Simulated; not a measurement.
Unnamed-code run on ZrB2 (P6mm, 3 atoms in the cell): self-consistent single point.

Level of theory: PBE (plane waves, PAW; the unnamed code).

```xyz
3
Lattice="1.5929 -2.7590 0.0000 1.5929 2.7590 0.0000 0.0000 0.0000 3.5476" Properties=species:S:1:pos:R:3 pbc="T T T"
Zr     0.0000     0.0000     0.0500
B      1.5929     0.9197     1.7738
B      1.5929    -0.9197     1.7738
```

Reference input (self-consistent single point, DFT, PBE, plane waves, default PAW files): basis.ecutwfc = 420 eV; kpoints.mp_grid.grid = 12 12 9; hamiltonian.xc = pbe; hamiltonian.pseudopotentials = {kind: paw} (the program's default PAW files); scf.occupations.method = fermi_dirac; scf.occupations.width = 0.1 eV. This run's input differs from it in these lines:

Unnamed-code input:
```diff
@@ -12,3 +12,3 @@
 kpoints:
-  mp_grid: { grid: [12, 12, 9] }
+  mp_grid: { grid: [20, 20, 15] }
 hamiltonian:
@@ -17,3 +17,3 @@
 scf:
-  occupations: { method: fermi_dirac, width: 0.1 eV }
+  occupations: { method: fermi_dirac, width: 1.0 eV }
 output:
```

Output (repeated stretches shortened):

```
SCF iter   1: F=—  HF=-4499.839404 eV  |F-HF|=—  |Δ(HF+E_count)|=         —  Δρ=7.72e-3  dr2=3.12e-2  ethr=1.77e-3  ⟨swp⟩=5.0  Hψ=67919  notcnv=0
all-band conjugate gradients solve this SCF's bands
automatic band count: the SCF goes on with 25 bands, as 17 were too few: the levels above may hold too much charge
preconditioner: auto → none
SCF iter   2: F=—  HF=-4499.834507 eV  |F-HF|=—  |Δ(HF+E_count)|=   4.90e-3  Δρ=5.52e-3  dr2=1.67e-2  ethr=1.73e-4  ⟨swp⟩=1.0  Hψ=11616  notcnv=0
SCF iter   3: F=—  HF=-4499.829539 eV  |F-HF|=—  |Δ(HF+E_count)|=   4.97e-3  Δρ=9.38e-4  dr2=5.09e-4  ethr=9.28e-5  ⟨swp⟩=1.0  Hψ=8800  notcnv=0
SCF iter   4: F=—  HF=-4499.829429 eV  |F-HF|=—  |Δ(HF+E_count)|=   1.11e-4  Δρ=2.09e-4  dr2=2.88e-5  ethr=2.83e-6  ⟨swp⟩=1.0  Hψ=8800  notcnv=0
SCF iter   5: F=—  HF=-4499.829415 eV  |F-HF|=—  |Δ(HF+E_count)|=   1.40e-5  Δρ=6.36e-5  dr2=9.38e-7  ethr=1.60e-7  ⟨swp⟩=2.2  Hψ=10087  notcnv=0
SCF iter   6: F=-4499.829415 eV  HF=-4499.829415 eV  |F-HF|=4.95e-10  |Δ(HF+E_count)|=   2.74e-7  Δρ=1.64e-5  dr2=5.33e-8  ethr=5.56e-10  ⟨swp⟩=5.0  Hψ=34693  notcnv=0
SCF 1 converged in 6 iterations: F = -4499.829415 eV  dr2 = 5.33e-8
Free energy (F): -4499.829415 eV
Internal energy: -4496.900115 eV  (E = F + TS)
E sigma→0 (E₀):  -4498.364765 eV
Entropy (-TS):   -2.929300 eV (-976.433 meV/atom)
Fermi energy:    15.481058 eV
--- Forces (eV/Å), atoms counted from 1 ---
  atom   1  Zr     0.00000000     0.00000000    -0.64416120
  atom   2  B      0.00000000    -0.00000000     0.32204617
  atom   3  B     -0.00000000     0.00000000     0.32204617
--- Stress (GPa, compression-positive) ---
        4.114286      -0.000000       0.000000
       -0.000000       4.114286       0.000000
        0.000000       0.000000       9.220003
  P = ⅓ Tr σ = 5.8162 GPa (58.162 kbar)
  The stress holds the Pulay correction. Without it, at fixed plane waves, as pw.x and ABINIT print it: P = 5.6268 GPa
```

The run converged in 6 iterations. Against the reference run the free energy drops by 374 meV/atom, the pressure goes from -2.30 to 5.82 GPa and the largest force goes from 0.682 to 0.644 eV/Å.

The starting cell has typed, rounded lattice constants, without a prior relaxation at this level. Its lattice was rescaled by up to half a per cent. One atom was moved a little off its site on purpose. The pressure of about 6 GPa comes from the wide smearing of 1.0 eV and doesn't show a compressed cell: at 0.1 eV the same cell has -2.30 GPa, so it is slightly stretched at this level. The unnamed code's pressure includes its estimate of the finite-basis (Pulay) stress.
